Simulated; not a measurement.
The (100) surface of silicon, p(2x1) buckled dimers (bottom of the slab: monofluoride dimers)

These are HSE06, at the PBE geometry (plane waves to 420 eV, PAW) values and carry that method's errors.

Slab: 18 atoms, 11.3 Å thick at the start with caps and adatoms (thin: gaps and levels are the slab's own); k 2x4x1, smearing 0.025 eV, dipole-corrected; single point; on the structure that PBE left under its start's symmetry; no spin, no spin-orbit, no U. In PBE it lies 0.04 eV a 1x1 cell over the lowest computed structure of the same composition (c(4x2) alternately buckled dimers).

| Item | Result |
|---|---|
| gap of the slab on its k-mesh | 0.94 eV |
| highest filled level below the top vacuum level | 5.50 eV |
| cost | roughly 17 core-minutes |
